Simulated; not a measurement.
A self-consistent single point of GeO2 (Cmm2, 6 atoms in the cell) with the unnamed code

Level of theory: PBE (plane waves, PAW; the unnamed code).

Input as run:

Unnamed-code input:
```yaml
# GeO2
crystal:
  lattice:
    - [4.422000, 0.000000, 0.000000]
    - [0.000000, 4.422000, 0.000000]
    - [0.000000, 0.000000, 2.874300]
  atoms:
    - { symbol: Ge, position: [0.000000, 0.000000, 0.017396] }
    - { symbol: Ge, position: [0.500000, 0.500000, 0.500000] }
    - { symbol: O, position: [0.306000, 0.306000, 0.000000] }
    - { symbol: O, position: [0.806000, 0.194000, 0.500000] }
    - { symbol: O, position: [0.194000, 0.806000, 0.500000] }
    - { symbol: O, position: [0.694000, 0.694000, 0.000000] }
basis:
  ecutwfc: 30.9 Ry
kpoints:
  mp_grid:
    grid: [6, 6, 9]
hamiltonian:
  xc: pbe
  pseudopotentials:
    kind: paw
scf:
  occupations:
    method: fermi_dirac
    width: 0.0037 Ry
output:
  forces: true
  eigenvalues: true
  stress: true
```

Log, with long lists cut:

```
WARN dft: RAYON_NUM_THREADS=1 ignored (pool sized by the plan → 1); use --threads N
Pseudopotentials: kind: paw
Pseudopotential: Ge, paw, valence charge 14
Pseudopotential: O, paw, valence charge 6
Crystal: 6 atoms, lattice volume = 56.204 Å³
Basis set: ecut = 420.4159175005146 eV, 1105 PW (Γ), exchange–correlation on 60×60×40 points (8 copies of the dense FFT grid, shifted against one another)
Bands: 32, of which v1, the nominal top of the filled ones, is band 26 counted from 1 (25 counted from 0)
Symmetry: 4 space group operations
Space group: Cmm2 (ITA 35), of the structure as read, at distance tolerance 3.8e-5 Å
k-points: 65 of 324 (time reversal used)
Initial density: superposition of atomic densities (neutral atoms: chi_scale 0, normalization atom), corrected by the library's trained network
Initial wavefunctions: pseudopotential atomic-orbital guess
Eigensolver: davidson
Functional: x = pbe(κ = 0.804, μ = 0.2195149727645171), c = pbe(β = 0.06672455060314922)
SCF iter   1: F=—  HF=-10859.250581 eV  |F-HF|=—  |Δ(HF+E_count)|=         —  Δρ=1.42e-3  dr2=3.31e-4  ethr=1.77e-3  ⟨swp⟩=6.0  Hψ=8412  notcnv=0  defer=2
all-band conjugate gradients solve this SCF's bands
preconditioner: auto → Resta (q_TF=auto, 2.693 Å⁻¹)
SCF iter   2: F=—  HF=-10859.250615 eV  |F-HF|=—  |Δ(HF+E_count)|=   3.41e-5  Δρ=7.86e-4  dr2=9.86e-5  ethr=6.36e-7  ⟨swp⟩=2.5  Hψ=4401  notcnv=0  defer=11
SCF iter   3: F=—  HF=-10859.250862 eV  |F-HF|=—  |Δ(HF+E_count)|=   2.47e-4  Δρ=2.34e-4  dr2=1.71e-5  ethr=1.90e-7  ⟨swp⟩=2.3  Hψ=3237  notcnv=0  defer=11
SCF iter   4: F=—  HF=-10859.250879 eV  |F-HF|=—  |Δ(HF+E_count)|=   1.70e-5  Δρ=6.05e-5  dr2=1.00e-6  ethr=3.29e-8  ⟨swp⟩=2.1  Hψ=3378  notcnv=0  defer=11
SCF iter   5: F=—  HF=-10859.250881 eV  |F-HF|=—  |Δ(HF+E_count)|=   1.86e-6  Δρ=2.19e-5  dr2=2.23e-7  ethr=1.93e-9  ⟨swp⟩=2.0  Hψ=3353  notcnv=0  defer=11
SCF iter   6: F=-10859.250881 eV  HF=-10859.250881 eV  |F-HF|=3.80e-8  |Δ(HF+E_count)|=   7.28e-8  Δρ=1.14e-5  dr2=5.37e-8  ethr=1.92e-10  ⟨swp⟩=7.5  Hψ=8108  notcnv=0
SCF 1 converged in 6 iterations: F = -10859.250881 eV  dr2 = 5.37e-8
SCF converged after 6 iterations
Free energy (F): -10859.250881 eV
Harris-Foulkes:  -10859.250881 eV  (|F-HF|=3.80e-8)
Internal energy: -10859.250881 eV  (E = F + TS)
E sigma→0 (E₀):  -10859.250881 eV
Fermi energy:    11.125795 eV
--- Per-component energies (eV) ---
  E_band       = -193.692359
  E_kinetic    = 933.922740
  E_local      = -5501.778286  (includes V_loc(G=0)·N_el)
  E_nonlocal   = 1045.419951
  E_hartree    = 2315.336104
  E_xc         = -445.230611
  E_vxc        = -505.725668  (∫ρ·V_xc dr)
  E_paw        = -4689.418906  (= ΣΔE_a)
  E_vpaw       = -796.211267  (= ΣTr[D̂ρ^β])
  E_aug_tail   = 0.010507  (compensation charges beyond the density's cutoff)
  E_ewald      = -4517.512379
  E_smearing   = -0.000000  (= −TS)
  E_closure    = -0.000000  (closes the sum)
  Σ components = -10859.250881   (vs F -10859.250881, Δ=0.00e0)
--- Forces (eV/Å), atoms counted from 1 ---
  atom   1  Ge     0.00000000     0.00000000    -1.00900674
  atom   2  Ge    -0.00000000    -0.00000000    -0.02661097
  atom   3  O     -0.03576005    -0.03576005     0.02983561
  atom   4  O     -0.07891364     0.07891364     0.48798378
  atom   5  O      0.07891364    -0.07891364     0.48798378
  atom   6  O      0.03576005     0.03576005     0.02983561
  max |Σ_I F_I| component: 2.11e-5 eV/Å
--- Stress (GPa, compression-positive) ---
        8.764222      -0.255505      -0.000000
       -0.255505       8.764222       0.000000
       -0.000000       0.000000      11.013919
  P = ⅓ Tr σ = 9.5141 GPa (95.141 kbar)
  The stress holds the Pulay correction. Without it, at fixed plane waves, as pw.x and ABINIT print it: P = 8.6561 GPa
--- Band table (eV; the first three rows and the last of 65) ---
  k-point 0: bands = ["-14.2849", "-14.0369", "-13.9049", "-13.8990", "-13.8891", "-13.8225", "-13.8208", "-13.7813", "-13.7751", "-13.7744", "-10.7728", "-7.8056", "-7.8032", "-6.9609", "0.0304", "4.8171", "4.8232", "5.4157", "5.7358", "6.9383", [...]
  k-point 1: bands = ["-14.2547", "-14.0087", "-13.9426", "-13.9368", "-13.8778", "-13.8229", "-13.8183", "-13.7828", "-13.7822", "-13.7812", "-10.6455", "-7.6820", "-7.6791", "-6.9865", "0.0146", "4.9553", "4.9622", "5.1472", "5.8651", "6.4972", [...]
  k-point 2: bands = ["-14.1773", "-14.0357", "-14.0302", "-13.9493", "-13.8461", "-13.8184", "-13.8116", "-13.8007", "-13.8001", "-13.7814", "-10.2651", "-7.3606", "-7.3567", "-7.1126", "-0.0130", "4.7043", "4.8658", "5.3280", "5.3390", "6.2425", [...]
  k-point 64: bands = ["-14.2038", "-14.1989", "-13.9899", "-13.9734", "-13.8334", "-13.8327", "-13.7892", "-13.7864", "-13.7624", "-13.7609", "-8.2767", "-8.1983", "-6.8635", "-6.8574", "0.1268", "0.2934", "3.6547", "3.6604", "6.6430", "6.6512", [...]
```

The run converged in 6 iterations.

The starting cell has typed, rounded lattice constants, without a prior relaxation at this level. Its lattice was rescaled by up to half a per cent. One atom was moved a little off its site on purpose. With a pressure of about 10 GPa the cell is away from its equilibrium volume at this level. Forces in this geometry exceed 1 eV/Å. The unnamed code's pressure includes its estimate of the finite-basis (Pulay) stress. Without the estimate this run gives 8.66 GPa.
